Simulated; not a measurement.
Consider BN in the zinc blende structure (space group F-43m, No. 216; a = 3.6247 Å).

Method: PBE, PAW, cutoff 420 eV, without spin-orbit coupling.

One change was made to it. Results:

```json
[
 {"quantity": "smallest direct gap", "base": "8.79 eV", "after": "8.86 eV"},
 {"quantity": "volume per atom", "base": "5.95 Å³", "after": "5.88 Å³"},
 {"quantity": "hole mass (degenerate bands, along [100])", "base": "0.50, 0.53, 0.53 mₑ (at Γ)", "after": "0.51, 0.53, 0.53 mₑ (at Γ)"},
 {"quantity": "electron mass", "base": "0.91 mₑ along k, 0.30 mₑ across (at X)", "after": "0.91 mₑ along k, 0.30 mₑ across (at X)"}
]
```

Task: Which of these changes matches the shifts?
A. pressure 0.7 GPa
B. pressure 0.3 GPa
C. pressure 5 GPa
D. pressure −1 GPa

Result: C, pressure 5 GPa. For comparison, the smallest direct gap in the other runs: pressure −1 GPa gives 8.78 eV; pressure 0.7 GPa gives 8.80 eV; pressure 0.3 GPa gives 8.80 eV.

Load acts through the strain it causes; cell and atoms are relaxed under it. Masses are band curvatures over ±0.01 Å⁻¹ around the edge. Along k means along the line from Γ to the band edge. Stability against distortions was not tested. No other phases were tried under pressure.
